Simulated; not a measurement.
This input is the reference run, SrTiO3 in the cubic perovskite structure (space group Pm-3m, No. 221), computed with PBE, PAW, 420 eV (spin-orbit coupling left out):

Input:
```yaml
crystal:
  lattice:
    - [3.9364167579, 0, 0]
    - [0, 3.9364167579, 0]
    - [0, 0, 3.9364167579]
  atoms:
    - { symbol: Sr, position: [0, 0, 0] }
    - { symbol: Ti, position: [0.5, 0.5, 0.5] }
    - { symbol: O, position: [0.5, 0, 0.5] }
    - { symbol: O, position: [0, 0.5, 0.5] }
    - { symbol: O, position: [0.5, 0.5, 0] }
basis: { ecutwfc: 420, ecutrho_ratio: 4, xc_grid: 2, fft_grid_basis: typed }
kpoints: { mp_grid: { grid: [8, 8, 8] } }
hamiltonian:
  xc: pbe
  dispersion: none
  pseudopotentials: { kind: paw }
scf: { occupations: { method: fermi_dirac, width: 0.05 }, convergence: { dr2_threshold: 0.0000000005 } }
output: { forces: true, stress: true }
checkpoint: { write: state.ck, write_every: 1000 }
```

Q: Write the input for this change: the cell is stretched by 1.80 % along z with no lateral relaxation; the atoms relax in the strained cell.

A: 
Input:
```yaml
crystal:
  lattice:
    - [3.9364167579, 0, 0]
    - [0, 3.9364167579, 0]
    - [0, 0, 4.0072722595]
  atoms:
    - { symbol: Sr, position: [0, 0, 0] }
    - { symbol: Ti, position: [0.5, 0.5, 0.5] }
    - { symbol: O, position: [0.5, 0, 0.5] }
    - { symbol: O, position: [0, 0.5, 0.5] }
    - { symbol: O, position: [0.5, 0.5, 0] }
basis: { ecutwfc: 420, ecutrho_ratio: 4, xc_grid: 2, fft_grid_basis: typed }
kpoints: { mp_grid: { grid: [8, 8, 8] } }
hamiltonian:
  xc: pbe
  dispersion: none
  pseudopotentials: { kind: paw }
scf: { occupations: { method: fermi_dirac, width: 0.05 }, convergence: { dr2_threshold: 0.0000000005 } }
relax: { f_tol: 0.005, max_steps: 50 }
output: { forces: true, stress: true }
checkpoint: { write: state.ck, write_every: 1000 }
```
This is the input that was run.

Stability against distortions was not tested. The final runs are not spin-polarised. Many cubic perovskites are stable only at high temperature; tilts and polar distortions were not tested.
